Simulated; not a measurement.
A computed series for YN: response to strain

Start from YN in the rock salt structure (space group Fm-3m, No. 225; a = 4.8957 Å). Axes: x, y, z lie along the cube axes.

Strains are applied to the cell and any free atomic positions relax; under biaxial strain the out-of-plane vector relaxes too; under stress the whole cell relaxes.

The values are results of r2SCAN/PAW, no spin-orbit coupling, not measurements.

Candidates:
(a) uniaxial strain ε_xx = +1.57 %
(b) biaxial strain +2.24 %, plane normal [001], relaxed out of plane
(c) uniaxial stress, 0.5 GPa tension along x
(d) isotropic strain +2.04 %
(e) uniaxial stress, 8 GPa tension along x

Notes on the quantities. energy relative to the base: free energy F.

Q: Order them by energy relative to the base, highest first.

A: (d) isotropic strain +2.04 % (+27 meV/atom), (b) biaxial strain +2.24 %, plane normal [001], relaxed out of plane (+16 meV/atom), (e) uniaxial stress, 8 GPa tension along x (+12 meV/atom), (a) uniaxial strain ε_xx = +1.57 % (+3.5 meV/atom), (c) uniaxial stress, 0.5 GPa tension along x (0.0 meV/atom)

Beyond what the load breaks, stability against distortions was not tested.
